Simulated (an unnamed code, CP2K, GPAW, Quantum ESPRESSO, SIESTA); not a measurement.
**CsCdCl₃ (P1, 5 atoms in the cell) computed with different codes at matched settings**

Self-consistent single point, at a second geometry (atoms moved at random). First geometry:

```
CELL_PARAMETERS angstrom
      5.32020     0.00000     0.00000
      0.00000     5.32020     0.00000
      0.00000     0.00000     5.32020
ATOMIC_POSITIONS crystal
  Cs 0.00000 0.00000 0.00000
  Cd 0.50000 0.50000 0.50000
  Cl 0.00000 0.50000 0.50000
  Cl 0.50000 0.00000 0.50000
  Cl 0.50000 0.50000 0.00000
```

Second geometry:
```xyz
5
Lattice="5.3202 0.0000 0.0000 0.0000 5.3202 0.0000 0.0000 0.0000 5.3202" Properties=species:S:1:pos:R:3 pbc="T T T"
Cs     0.0236    -0.0187    -0.0116
Cd     2.6574     2.5969     2.6590
Cl    -0.0077     2.7171     2.6277
Cl     2.6355     0.0542     2.6484
Cl     2.6715     2.6307     0.0568
```

Shared settings, as the unnamed code writes them: kpoints.mp_grid.grid = 5 5 5; scf.occupations.method = fixed. Potentials and cutoffs stand in the table.

| code | model | ΔF from the first geometry (meV/atom) | pressure (GPa) | largest force (eV/Å) | gap on the mesh (eV) | cutoff |
|---|---|---|---|---|---|---|
| GPAW | LDA (Perdew-Wang 92), GPAW PAW datasets LDA (gpaw-data 1.0.1) | 4.6 | -3.67 | 0.300 | 1.529 | 600 eV |
| unnamed code | LDA (PW92), PAW files made with PBE | 4.6 | -3.58 | 0.303 | 1.542 | 30.9 Ry |
| SIESTA | LDA PW92, numerical atomic orbitals TZP, PseudoDojo LDA standard norm-conserving potentials (rewritten from UPF to PSML) | 4.5 | -5.11 | 0.288 | 1.513 | grid 400 Ry |
| CP2K | LDA (Pade form), GPW, DZVP-MOLOPT-SR-GTH basis, GTH-PADE potentials (GTH_POTENTIALS) | 5.6 | -2.89 | 0.378 | 1.416 | grid 500 Ry |
| Quantum ESPRESSO | LDA (PZ), GBRV 1.5 ultrasoft (LDA) pseudopotentials | 4.9 | -3.55 | 0.323 | 1.510 | 40 Ry |

Size of the force on each atom (eV/Å): Sizes of forces hide their directions.

```csv
code,Cs1,Cd2,Cl3,Cl4,Cl5
GPAW,0.015,0.232,0.074,0.300,0.247
unnamed code,0.015,0.235,0.073,0.303,0.248
SIESTA,0.028,0.217,0.073,0.288,0.234
CP2K,0.019,0.306,0.074,0.378,0.285
Quantum ESPRESSO,0.015,0.256,0.073,0.323,0.258
```

Gaps are read on the mesh.

The spread over the programs that give each value: ΔF from the first geometry within 1.1 meV/atom; pressure within 2.22 GPa; largest force within 0.090 eV/Å; gap on the mesh within 0.126 eV.

SIESTA and CP2K use small atom-centred bases, whose incompleteness enters pressures, forces and empty levels differently from a plane-wave cutoff. The unnamed code's pressure is given at a fixed set of plane waves, as the other plane-wave codes print theirs. The same LDA comes in different parametrisations, which differ slightly. In the pressure, SIESTA (by 1.53) lies more than 1 GPa from the median of the plane-wave programs.

The starting cell comes from a database of computed structures (which also holds hypothetical and non-ambient phases and stackings), without a prior relaxation at this level. Its lattice was rescaled by a random factor within 2.5 % of one. For this run, on top of that: atoms moved at random.

Keys are those of the unnamed code.
